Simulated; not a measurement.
The (110) surface of zinc-blende BAs in its 1x1 cell (cut with top plane As + B, bottom plane As + B), outermost plane spacing 1.70 Å in the ideal cut

The numbers are results of r2SCAN, at the PBE geometry (plane waves to 500 eV, PAW), not measurements.

Slab: 16 atoms, As8B8, 11.9 Å thick at the start; k 8x5x1, smearing 0.025 eV, dipole-corrected; single point; on the structure that PBE left under its start's symmetry; no spin, no spin-orbit, no U.

| Quantity | Result |
|---|---|
| surface energy (mean of both faces) | 1.58 J/m² |
| ionisation potential (bulk valence edge below the top vacuum level) | 5.17 eV |
| electron affinity (the ionisation potential less the bulk band gap) | 3.78 eV |
| cost | about 80 core-seconds (a rough figure) |
